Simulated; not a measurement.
# BeS, element substitutions

Start from BeS in the zinc blende structure (space group F-43m, No. 216).

```
BeS
1.0
    0.00000     2.43799     2.43799
    2.43799     0.00000     2.43799
    2.43799     2.43799     0.00000
S Be
1 1
Direct
  0.75000   0.75000   0.75000
  0.00000   0.00000   0.00000
```

Each row replaces one element on all its sites; cell and atoms are relaxed.

Calculations: PBE (PAW, without spin-orbit coupling).

### Question
Only one of these has no band gap. Which?
(A) S → P
(B) S → Te
(C) Be → Ca

### Answer
A, S → P. Computed: S → P: zero; S → Te: 2.03 eV; Be → Ca: 3.64 eV

With Te present, leaving out spin-orbit coupling can change the band edges. Stability against distortions was not tested. As relaxed here, BeP and CaS are hypothetical phases, not in the database extracts checked. All final runs are without spin polarisation. An odd electron count without spin: BeP.
